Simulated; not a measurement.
```
CELL_PARAMETERS angstrom
      8.10244     0.00000     0.00000
      0.00000     4.05122     0.00000
      0.00000     0.00000    34.56181
ATOMIC_POSITIONS crystal
  Al 0.00000 0.00000 0.99873
  Ge 0.50000 0.00000 0.00391
  Ge 0.24236 0.00000 0.04214
  Ge 0.75764 0.00000 0.04214
  Ge 0.25424 0.50000 0.08389
  Ge 0.74576 0.50000 0.08389
  Ge 0.00000 0.50000 0.12482
  Ge 0.50000 0.50000 0.12661
  Ge 0.00000 0.00000 0.16680
  Ge 0.50000 0.00000 0.16812
  Ge 0.24838 0.00000 0.20926
  Ge 0.75162 0.00000 0.20926
  Ge 0.24853 0.50000 0.25108
  Ge 0.75147 0.50000 0.25108
  Ge 0.00000 0.50000 0.29335
  Ge 0.50000 0.50000 0.29235
  Ge 0.00000 0.00000 0.33530
  Ge 0.50000 0.00000 0.33413
  Ge 0.25267 0.00000 0.37644
  Ge 0.74733 0.00000 0.37644
  Ge 0.24518 0.50000 0.41833
  Ge 0.75482 0.50000 0.41833
  Ge 0.00000 0.50000 0.46070
  Ge 0.50000 0.50000 0.45918
  Al 0.00000 0.00000 0.50004
  Ge 0.50000 0.00000 0.50138
  As 0.24935 0.00000 0.54398
  As 0.75065 0.00000 0.54398
  Al 0.25394 0.50000 0.58542
  Al 0.74606 0.50000 0.58542
  As 0.00000 0.50000 0.62590
  As 0.50000 0.50000 0.62770
  Al 0.00000 0.00000 0.66768
  Al 0.50000 0.00000 0.66894
  As 0.24836 0.00000 0.70971
  As 0.75164 0.00000 0.70971
  Al 0.24863 0.50000 0.75118
  Al 0.75137 0.50000 0.75118
  As 0.00000 0.50000 0.79308
  As 0.50000 0.50000 0.79209
  Al 0.00000 0.00000 0.83462
  Al 0.50000 0.00000 0.83348
  As 0.25259 0.00000 0.87548
  As 0.74741 0.00000 0.87548
  Al 0.24899 0.50000 0.91693
  Al 0.75101 0.50000 0.91693
  As 0.00000 0.50000 0.95739
  As 0.50000 0.50000 0.95919
```

These are PBE (plane waves to 420 eV, PAW) values and carry that method's errors. Scalar-relativistic, without spin–orbit coupling; PBE gaps are too small against experiment. Its k-point mesh 4×8×1, Fermi–Dirac width 0.01 eV.

Problem. This cell holds two materials in layers. Name them, and give its gap.

Solution. A (001) superlattice of 6 double layers of Ge and 6 of AlAs (Ge in the diamond structure, AlAs in zinc blende), in-plane lattice that of AlAs; at each interface one plane holds the two cations half and half, in a 2x1 pattern; the cell holds Al12Ge24As12.
* **strain of bulk Ge held on this lattice, in plane and along the normal**: -0.56 %, then +0.32 %
* **PBE gap of the superlattice over the mesh and listed points off it**: under 0.05 eV
* **slope of the mean potential energy in Ge**: -0.3 MV/cm × e
* **slope of the mean potential energy in AlAs**: +0.5 MV/cm × e
